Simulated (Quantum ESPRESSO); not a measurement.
**Short convergence ladders for Ni (Fm-3m, 1 atom in the cell)**

```
Ni
1.0
    0.00000     1.75472     1.75472
    1.75472     0.00000     1.75472
    1.75472     1.75472     0.00000
Ni
1
Cartesian
  0.00000   0.00000   0.00000
```
Moments meant for the start (each program seeds them in its own way; μB, in the order of the atoms Ni): 1.0.

Base method: PBE, SSSP 1.1.2 efficiency (PBE) pseudopotentials (plane waves; Quantum ESPRESSO 7.5).

Base settings: ecutwfc = 50 Ry; ecutrho = 400 Ry; occupations = smearing; smearing = gaussian; degauss = 0.0073499 Ry; nspin = 2; potentials = {Ni: ni_pbe_v1.4.uspp.F.UPF}; K_POINTS = automatic 6 6 6 0 0 0; conv_thr = 1e-09 Ry; mixing_beta = 0.3.

The count of work is k-points × plane waves × bands × iterations; it is no time. 

**The cutoff for other potential files**

Level: DFT, PBE, plane waves, SSSP 1.1.2 precision (PBE) pseudopotentials.

Moved along: ecutrho.

The second cell is the first with its lattice scaled by 0.98.

The mesh stays at the base's, so the ladder's end is converged at best in this setting alone.

Only quantities that move along the ladder and can be compared are tabulated.

```tsv
ecutwfc	free energy less the last step's (meV/atom)	energy of the compressed cell less the first (meV/atom)	pressure (GPa)	count of work / last
29 Ry	3064.92	-35.38	-289.61	0.11
36 Ry	239.30	27.06	-33.94	0.18
46 Ry	12.80	29.72	0.42	0.25
55 Ry	9.78	29.73	0.19	0.31
65 Ry	7.44	29.64	0.45	0.39
78 Ry	5.53	29.59	0.28	0.51
98 Ry	2.98	29.60	0.45	0.73
130 Ry	0.00	29.59	0.61	1.0
```

Coarsest ecutwfc that holds the energy of the compressed cell less the first within 1 meV/atom of the last step, with all finer ones: 46 Ry, at 0.25 of the last step's count of work; the step before is off by 2.5 meV/atom.

Coarsest ecutwfc that holds the free energy within 5 meV/atom: not settled: the last two steps still differ by 3.0 meV/atom, over half the tolerance, so the ladder does not show it.

Coarsest ecutwfc that holds the pressure within 1 GPa of the last step, with all finer ones: 46 Ry, at 0.25 of the last step's count of work; the step before is off by 35 GPa.

At the lowest cutoff the pressure lies 290 GPa under the last step's, the usual sign of Pulay stress in an incomplete plane-wave basis.

**The density cutoff**

The second cell is the first with its lattice scaled by 0.98.

The mesh stays at the base's, so the ladder's end is converged at best in this setting alone.

Only quantities that move along the ladder and can be compared are tabulated.

| ecutrho | free energy less the last step's (meV/atom) | energy of the compressed cell less the first (meV/atom) | pressure (GPa) |
|---|---|---|---|
| 100 Ry | -184.82 | -26.24 | 20.68 |
| 150 Ry | -3.36 | 30.45 | 1.11 |
| 200 Ry | 0.34 | 29.73 | 0.37 |
| 250 Ry | 0.20 | 29.73 | 0.39 |
| 300 Ry | -0.12 | 29.74 | 0.37 |
| 400 Ry | -0.02 | 29.72 | 0.38 |
| 500 Ry | 0.08 | 29.72 | 0.37 |
| 600 Ry | 0.07 | 29.72 | 0.36 |
| 800 Ry | 0.00 | 29.72 | 0.37 |

Coarsest ecutrho that holds the pressure within 0.5 GPa of the last step, with all finer ones: 200 Ry; the step before is off by 0.73 GPa.

Coarsest ecutrho that holds the energy of the compressed cell less the first within 0.2 meV/atom of the last step, with all finer ones: 200 Ry; the step before is off by 0.73 meV/atom.

Coarsest ecutrho that holds the free energy within 1 meV/atom of the last step, with all finer ones: 200 Ry; the step before is off by 3.4 meV/atom.

The energy difference between the two cells stays within 1 meV/atom of the last step's from 150 Ry on, the total only from 200 Ry on: much of the error is common to both cells and cancels.

On the base run: the starting cell has typed, rounded lattice constants, without a prior relaxation at this level. Its lattice was rescaled by up to half a per cent. With one magnetic atom in the cell only a parallel order is possible. Without a gap this mesh is coarse (it stands for a supercell whose shortest vector is 15 Å).
